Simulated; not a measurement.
Structure of liquid or glassy (it is in mid-quench) Si$_{30}$N$_{44}$Ti$_{3}$ (periodic cell): The frame is taken from the quench, at a set temperature of 2392 K (mean kinetic temperature of the ramp that ends there 2574 K), run with the CHGNet potential and a short-range wall. N atoms were pushed apart under 1.9 Å during the dynamics, to hinder bonds among them. The volume is set by the preparation, not predicted. It is a model cell: composition and starting density were chosen by hand, and all elements were melted together. Levels lie close to the Fermi energy in this frame, and no moments were tried. The stretch lasted under a few ps.

```
Ti3N44Si30
1.0
    9.55219     0.00000     0.00000
    0.00000     9.55219     0.00000
    0.00000     0.00000     9.55219
Si N Ti
30 44 3
Direct
  0.19696   0.46611   0.14592
  0.40255   0.63281   0.55662
  0.26546   0.75619   0.82997
  0.93143   0.40254   0.60697
  0.44027   0.20299   0.76950
  0.56194   0.76787   0.38746
  0.70289   0.02320   0.64656
  0.40759   0.01117   0.50997
  0.73643   0.31168   0.35675
  0.73820   0.65525   0.94281
  0.22140   0.46934   0.74912
  0.86867   0.39420   0.09765
  0.12576   0.56429   0.51999
  0.01502   0.68834   0.03496
  0.02212   0.29828   0.33941
  0.99948   0.11990   0.12855
  0.80997   0.89857   0.12942
  0.16963   0.24605   0.94879
  0.84969   0.02189   0.39076
  0.38993   0.02710   0.03261
  0.63819   0.24134   0.89977
  0.14899   0.18337   0.66515
  0.91627   0.76135   0.37706
  0.74164   0.60554   0.59303
  0.48611   0.90831   0.76681
  0.58807   0.41886   0.12076
  0.50423   0.51477   0.81968
  0.15441   0.88255   0.52995
  0.99692   0.66265   0.76598
  0.92528   0.12083   0.89438
  0.46557   0.03562   0.18426
  0.75722   0.15514   0.80409
  0.90006   0.55690   0.04369
  0.74361   0.05656   0.23203
  0.58000   0.31740   0.26164
  0.19014   0.32558   0.25743
  0.71538   0.80293   0.02232
  0.22947   0.10161   0.09357
  0.81893   0.62636   0.75678
  0.96100   0.91853   0.47416
  0.26224   0.94298   0.37355
  0.40499   0.69150   0.40459
  0.00760   0.10962   0.30375
  0.52037   0.07182   0.66174
  0.94318   0.99653   0.03178
  0.42602   0.17312   0.43280
  0.32768   0.56907   0.84051
  0.53500   0.34745   0.77221
  0.22519   0.02798   0.60300
  0.86219   0.36900   0.27101
  0.27011   0.38697   0.99586
  0.06395   0.12511   0.80075
  0.01611   0.59791   0.37153
  0.55208   0.58305   0.64804
  0.71281   0.85753   0.70243
  0.36380   0.89147   0.90427
  0.04421   0.28582   0.54926
  0.36065   0.78905   0.66140
  0.97058   0.80735   0.19649
  0.28799   0.50321   0.58846
  0.72543   0.36334   0.01362
  0.16949   0.63666   0.13399
  0.61657   0.80685   0.83173
  0.55190   0.93527   0.45622
  0.98193   0.27030   0.02132
  0.27706   0.27193   0.73942
  0.06398   0.74149   0.62939
  0.78636   0.43743   0.51859
  0.59268   0.56519   0.95952
  0.77150   0.14023   0.48810
  0.74295   0.71200   0.42946
  0.03945   0.47160   0.72175
  0.49399   0.14335   0.93066
  0.09780   0.73641   0.89599
  0.28882   0.10740   0.28165
  0.17882   0.73184   0.31340
  0.57035   0.12304   0.32517
```

All values below come from PBE, scalar-relativistic without spin-orbit coupling (plane waves to 420 eV, PAW). Sampling: the zone centre alone; Fermi-Dirac width 0.1 eV; no spin polarisation. One k-point is coarse where levels lie close to the Fermi energy, as here: forces can move by some tenths of an eV/Å on a denser mesh.

Question: What static pressure (without the ions' kinetic part) does the frame have on this sampling and cutoff?

Answer: 7.30 GPa

Question: Predict the force on each atom.

Answer: 
| atom | Fx | Fy | Fz |
|---|---|---|---|
| Si1 | 2.27 | -2.72 | -1.79 |
| Si2 | 1.47 | -0.27 | 6.44 |
| Si3 | 3.19 | -0.76 | -1.00 |
| Si4 | -1.64 | -1.75 | -0.56 |
| Si5 | -1.24 | 0.95 | -1.67 |
| Si6 | 2.02 | 1.97 | 0.91 |
| Si7 | -0.09 | 4.57 | -0.51 |
| Si8 | -4.34 | 1.32 | 1.39 |
| Si9 | -3.69 | 0.21 | 6.00 |
| Si10 | 0.61 | -1.59 | -2.79 |
| Si11 | 1.56 | -4.16 | 0.67 |
| Si12 | 2.13 | 0.14 | -1.91 |
| Si13 | -0.07 | 3.39 | -0.23 |
| Si14 | 1.44 | -0.05 | 8.05 |
| Si15 | 3.13 | -2.33 | 1.59 |
| Si16 | 3.63 | 0.06 | 3.32 |
| Si17 | 1.76 | 3.22 | 0.13 |
| Si18 | 1.26 | -0.92 | 0.88 |
| Si19 | 1.70 | 3.35 | -4.06 |
| Si20 | -1.06 | -0.07 | -2.21 |
| Si21 | 1.55 | 2.90 | -0.04 |
| Si22 | -0.11 | -3.08 | -3.99 |
| Si23 | -0.68 | -2.02 | -0.23 |
| Si24 | -4.68 | 0.17 | -0.03 |
| Si25 | -2.10 | -1.90 | -0.37 |
| Si26 | -1.66 | 1.81 | -2.47 |
| Si27 | -0.39 | 1.17 | -2.57 |
| Si28 | -1.57 | 0.56 | 1.45 |
| Si29 | -1.81 | -1.04 | -1.63 |
| Si30 | -4.92 | -0.20 | -0.59 |
| N31 | -0.06 | 0.11 | 2.08 |
| N32 | 3.56 | -2.18 | -0.02 |
| N33 | -1.12 | 2.24 | -1.83 |
| N34 | 3.06 | -5.08 | -0.28 |
| N35 | 1.94 | 1.79 | 1.36 |
| N36 | -2.74 | 1.75 | 1.73 |
| N37 | 0.70 | 1.75 | 2.08 |
| N38 | -2.43 | 0.73 | -4.78 |
| N39 | 1.07 | -0.21 | 1.95 |
| N40 | 0.15 | -3.60 | -0.03 |
| N41 | -1.13 | -4.14 | 0.44 |
| N42 | 0.39 | 0.45 | -6.42 |
| N43 | 0.32 | 3.14 | 0.17 |
| N44 | -2.44 | -1.32 | 2.30 |
| N45 | -2.57 | -0.64 | -3.92 |
| N46 | -3.04 | 0.39 | 0.12 |
| N47 | 0.33 | 3.83 | 0.66 |
| N48 | 2.43 | -0.95 | 1.99 |
| N49 | 0.66 | 1.69 | 0.95 |
| N50 | 5.68 | 0.68 | -1.70 |
| N51 | -2.57 | -0.59 | 0.84 |
| N52 | 0.88 | 1.05 | 2.17 |
| N53 | 1.02 | 0.62 | 2.02 |
| N54 | 2.30 | 0.79 | -0.98 |
| N55 | -1.46 | -1.21 | 1.84 |
| N56 | -0.46 | 1.24 | 1.08 |
| N57 | 0.23 | -1.15 | -3.50 |
| N58 | -0.52 | 1.12 | 0.98 |
| N59 | -1.98 | -0.77 | 0.67 |
| N60 | -3.45 | 0.06 | -2.91 |
| N61 | -3.28 | -4.05 | -0.64 |
| N62 | 0.50 | -0.54 | 0.46 |
| N63 | 3.51 | 1.63 | -3.62 |
| N64 | 2.99 | -3.23 | -1.79 |
| N65 | 0.92 | -1.56 | -0.40 |
| N66 | -0.22 | 1.66 | 1.77 |
| N67 | 2.72 | -1.21 | -2.18 |
| N68 | -0.34 | 0.08 | 0.98 |
| N69 | -1.59 | -0.93 | 2.07 |
| N70 | -2.21 | 0.91 | 2.14 |
| N71 | -0.87 | -0.26 | 0.03 |
| N72 | 2.07 | 3.34 | 3.35 |
| N73 | -1.50 | -1.47 | 1.03 |
| N74 | -1.40 | 0.71 | -1.96 |
| Ti75 | -0.34 | 2.06 | 0.94 |
| Ti76 | 2.67 | 1.53 | -2.09 |
| Ti77 | -0.07 | -3.18 | -1.35 |
(forces in eV/Å)
